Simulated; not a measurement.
# Effective masses and thermopower of GaN under load (space group R3m)

Data:

```
CELL_PARAMETERS angstrom
     -0.05954     2.20437     2.20437
      2.20437    -0.05954     2.20437
      2.20437     2.20437    -0.05954
ATOMIC_POSITIONS crystal
  Ga 0.99767 0.99767 0.99767
  N  0.25233 0.25233 0.25233
```

The numbers are results of r2SCAN with spin-orbit coupling, rigid bands (plane waves, PAW), not measurements. Condition of this run: uniaxial stress along [111] of 12 GPa (compression positive) (the target of the relaxation). Cell: cell and atoms relaxed with PBEsol, then loaded as said.

```
Property                                                                                                                                                        Value
---------------------------------------------------------------------------------------------------------------------------------------  ----------------------------
band gap                                                                                                                                                      2.09 eV
electron conductivity mass (300 K, dilute)                                                                                                                   0.189 mₑ
hole conductivity mass (300 K, dilute)                                                                                                                        0.61 mₑ
effective density of states N_c (300 K)                                                                                                                   2.1e18 cm⁻³
effective density of states N_v (300 K)                                                                                                                   2.4e19 cm⁻³
density-of-states mass, electrons                                                                                                                            0.190 mₑ
density-of-states mass, holes                                                                                                                                 0.96 mₑ
Seebeck coefficient, n-type 1e19 cm⁻³, 300 K                                                                                                                -109 μV/K
best n-type power factor at 300 K for τ = 10 fs (x, y or z; densities from 1e16 to 1e21 cm⁻³ tried, whether or not they can be reached)  1.69 μW/(cm·K²) at 1e19 cm⁻³
Seebeck coefficient, p-type 1e19 cm⁻³, 300 K                                                                                                                 303 μV/K
```

Rigid bands; masses and Seebeck coefficients take one relaxation time τ for all states and one kind of carrier; polarons and phonon drag are left out. The conductivity masses are averages over direction; under this load holes are much lighter along [111] than across it. Geometry: cell and atoms relaxed with PBEsol.

This is zincblende GaN, which the load along [111] strains to space group R3m. The form stable at room temperature and pressure is wurtzite (space group No. 186).
